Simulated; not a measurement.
Surface energy of the (11-21) surface of hcp Re in its 1x1 cell, outermost plane spacing 0.66 Å in the ideal cut, worked from total energies, which count from the potentials' own zero.

The numbers are results of PBE (plane waves to 420 eV, PAW), not measurements.

Set-up: 16 atoms, 9.9 Å thick at the start (thin: gaps and levels are the slab's own); mesh 9x8x1; 0.1 eV smearing; dipole correction on; all atoms relaxed; symmetry of the start imposed; no spin, no spin-orbit, no U.

| quantity | value |
|---|---|
| slab, Re16 | -173879.6357 eV |
| bulk cell, Re2, on the slab's in-plane mesh | -21736.1522 eV |
| area of one face | 22.553 Å² |

What surface energy follows, as the mean over the slab's two faces?

the slab holds N = 8 bulk cells, so E(slab) − N·E(bulk) = 9.582 eV. Divided by 2A = 45.11 Å² this is 212.4 meV/Å², and with 1 eV/Å² = 16.02 J/m², γ = 3.40 J/m².
